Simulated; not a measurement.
Base system: Pd in the fcc (Cu type) structure (space group Fm-3m, No. 225; a = 3.9104 Å; relaxed with 0.1 eV smearing).

Structures relaxed with r2SCAN (PAW; 500 eV plane waves; without spin-orbit coupling).

Base:

Simulated powder pattern, Cu Kα, λ = 1.54184 Å (kinematic, ideal powder, no thermal factors, no anomalous dispersion; the 8 strongest lines at most, above 2 %, up to 2θ = 90°):

| 2θ (°) | I/Imax (%) | hkl |
|---|---|---|
| 39.93 | 100 | (111) |
| 46.44 | 48 | (200) |
| 67.78 | 29 | (220) |
| 81.67 | 34 | (311) |
| 86.15 | 10 | (222) |

Modification: the cell is scaled by 0.9700 in all directions; the atoms relax in the strained cell.

Q: Where do the lines fall after the change?

A: 
Simulated powder pattern, Cu Kα, λ = 1.54184 Å (kinematic, ideal powder, no thermal factors, no anomalous dispersion; the 8 strongest lines at most, above 2 %, up to 2θ = 90°):

```json
[
 {"2θ (°)": "41.22", "I/Imax (%)": "100", "hkl": "(111)"},
 {"2θ (°)": "47.97", "I/Imax (%)": "47", "hkl": "(200)"},
 {"2θ (°)": "70.18", "I/Imax (%)": "29", "hkl": "(220)"},
 {"2θ (°)": "84.77", "I/Imax (%)": "35", "hkl": "(311)"},
 {"2θ (°)": "89.51", "I/Imax (%)": "10", "hkl": "(222)"}
]
```

The indices refer to the base's conventional cell; one index is shown for lines that coincide.

Stability against distortions was not tested. All final runs are without spin polarisation. Pd has a high density of states at the Fermi level and may be magnetic at this level.
